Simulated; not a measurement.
The slab is beta-cristobalite SiO2(100) with geminal silanols, 2x2 cell, lowest Si atoms H-capped and held; cell 10.3 x 10.3 Å; in-plane lattice constant set by hand; about 5 Å thick over the host's atoms, 20 atoms held. Method: PBE-D3(BJ) (plane waves to 420 eV, PAW). Sampling: 1x1x1 k points. The slab states were run without spin polarisation. A thicker slab, a larger cell or a denser mesh can move such energies by a tenth of an eV or more. Electronic energies at 0 K: ends relaxed, saddle points by climbing-image NEB or a search from the band's top, no zero-point energy. A partial Hessian shows a single imaginary mode at the top, within the atoms moved. The ends were relaxed from one prepared geometry each.

Structure at the top of the path for: H2O attacks the fragment of TMG (twice exchanged) and alkane forms, starting from the surface left by an earlier step (the surface fragment of TMG exchanges a second ligand with a neighbouring O-H group), after CH4 has left.

```xyz
58
Lattice="10.3238 0.0000 0.0000 0.0000 10.3238 0.0000 0.0000 0.0000 25.0000" Properties=species:S:1:pos:R:3 pbc="T T T"
Si     0.0750     0.3753     5.7335
Si     0.4663     5.4440     5.7192
Si     5.2607     0.3093     5.7285
Si     5.6731     5.4045     5.7188
Si     0.0663     2.9513     3.9497
Si     0.0622     8.0991     3.9504
Si     5.2554     2.8628     3.9452
Si     5.2609     8.0134     3.9375
Si     2.5809     2.5809     2.1770
Si     2.5809     7.7428     2.1770
Si     7.7428     2.5809     2.1770
Si     7.7428     7.7428     2.1770
O     -0.3237    -0.8461     4.7326
O      0.5209     1.7130     4.9150
O     -0.3074     4.3173     4.7695
O      0.4822     6.8964     4.9525
O      5.7354     1.5273     4.7604
O      4.9183    -1.0610     4.9266
O      4.9822     4.1250     4.9319
O      5.7748     6.6979     4.7293
O      1.3032     3.2860     2.9390
O     -1.2608     2.4670     3.1374
O     -1.2594     7.6317     3.1359
O      1.3058     8.4468     2.9436
O      3.9027     2.4843     3.1372
O      6.4701     3.2948     2.9398
O      3.9067     7.6505     3.1311
O      6.4725     8.4599     2.9395
H      2.2201     1.1896     1.7941
H      2.8970     3.4336     1.0018
H      2.8908     8.5955     1.0000
H      2.2207     6.3502     1.7983
H      7.3691     1.1944     1.7893
H      8.0678     3.4365     1.0063
H      8.0677     8.5948     1.0035
H      7.3689     6.3552     1.7930
O      1.4484    -0.0466     6.5804
H      1.2744    -0.6441     7.3226
O     -1.0815     0.6605     6.8276
H     -2.0342     0.4807     6.6565
O      1.9800     4.9807     5.9951
O     -0.3746     5.5896     7.1200
H     -1.3464     5.5097     7.0533
O      3.9689     0.7318     6.6338
H      3.0613     0.3594     6.4724
O      6.5695     0.0760     6.7174
H      6.4420    -0.5790     7.4194
O      7.2175     5.0122     6.1694
H      7.7796     4.6543     5.4593
O      4.7571     5.7476     7.0018
Ga     3.2375     4.7738     7.2729
C      2.3469     4.9720     9.2310
H      2.2929     4.3845    10.1643
H      2.9165     5.8682     9.5154
H     11.6398     5.2244     8.9567
O      3.6802     3.0889     8.0132
H      2.9063     3.7663     8.7991
H      3.6418     2.2105     7.5610
```

```
Quantity                                                               Result
-----------------------------------------------  ----------------------------
Forward barrier                                                       1.60 eV
Backward barrier                                                      1.13 eV
Path length                                                            8.75 Å
Band iterations                                                            16
Movable images                                                              7
Barrier without the D3 term at these geometries                       1.60 eV
Cost of this run                                 very roughly 40 core-minutes
```

Here TMG is trimethylgallium. The cristobalite slab is an idealised model of a hydroxylated silica surface, not a relaxed bulk phase.
